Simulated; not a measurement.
Starting structure for H2S on the (0001) surface of 4H silicon carbide (H on every top atom; a constructed slab, bottom: 1 H on 1 bottom sites), one in a cell of 33 Å², started at the site 'hollow H-H-H over C at depth 7.2 Å'.

Host crystal: 4H silicon carbide, with a band gap (PBE, scalar-relativistic without spin-orbit coupling).

```
CELL_PARAMETERS angstrom
      6.18818     0.00000     0.00000
     -3.09409     5.35912     0.00000
      0.00000     0.00000    30.00000
ATOMIC_POSITIONS crystal
  C  0.00000 0.00000 0.35699
  C  0.00000 0.50000 0.35699
  C  0.50000 0.00000 0.35699
  C  0.50000 0.50000 0.35699
  Si 0.33333 0.16667 0.37813
  Si 0.33333 0.66667 0.37813
  Si 0.83333 0.16667 0.37813
  Si 0.83333 0.66667 0.37813
  C  0.33333 0.16667 0.44144
  C  0.33333 0.66667 0.44144
  C  0.83333 0.16667 0.44144
  C  0.83333 0.66667 0.44144
  Si 0.00000 0.00000 0.46251
  Si 0.00000 0.50000 0.46251
  Si 0.50000 0.00000 0.46251
  Si 0.50000 0.50000 0.46251
  C  0.00000 0.00000 0.52569
  C  0.00000 0.50000 0.52569
  C  0.50000 0.00000 0.52569
  C  0.50000 0.50000 0.52569
  Si 0.16667 0.33333 0.54695
  Si 0.16667 0.83333 0.54695
  Si 0.66667 0.33333 0.54695
  Si 0.66667 0.83333 0.54695
  C  0.16667 0.33333 0.61039
  C  0.16667 0.83333 0.61039
  C  0.66667 0.33333 0.61039
  C  0.66667 0.83333 0.61039
  Si 0.00000 0.00000 0.63099
  Si 0.00000 0.50000 0.63099
  Si 0.50000 0.00000 0.63099
  Si 0.50000 0.50000 0.63099
  H  0.00000 0.00000 0.32024
  H  0.00000 0.50000 0.32024
  H  0.50000 0.00000 0.32024
  H  0.50000 0.50000 0.32024
  H  0.00000 0.00000 0.68097
  H  0.00000 0.50000 0.68097
  H  0.50000 0.00000 0.68097
  H  0.50000 0.50000 0.68097
  S  0.33333 0.16667 0.70697
  H  0.57412 0.34767 0.71030
  H  0.39312 0.98567 0.71030
```

All values below come from PBE with D3(BJ) dispersion (plane waves to 420 eV, PAW).

Slab: 43 atoms, 10.8 Å thick at the start with caps and adatoms under the adsorbate (thin: gaps and levels are the slab's own); k 4x4x1, smearing 0.01 eV, dipole-corrected; 20 atoms held, the rest relaxed; no symmetry held; no spin, no spin-orbit, no U. Held atoms (counted from 1): 1, 2, 3, 4, 5, 6, 7, 8, 9, 10, 11, 12, 13, 14, 15, 16, 33, 34, 35, 36.

Task: Which atoms move most when this structure relaxes, how far, and what energy is gained?

Result: the energy falls by 2.89 eV. At the end no host atom lies within bonding distance. In D3-corrected PBE it is, or lies within 0.03 eV of, the lowest of the starts that converged. Moves over a fifth of the largest (Å, atoms counted from 1):

```csv
atom,Δx,Δy,Δz
H43,-0.87,-0.22,2.11
S41,-0.12,0.12,1.91
H42,-0.09,-0.91,0.85
```

Path of the relaxation:

```csv
step,E − E_final (eV)
1,2.888
5,0.367
9,0.044
13,0.009
16,0.008
20,0.007
25,0.005
31,0.000
```
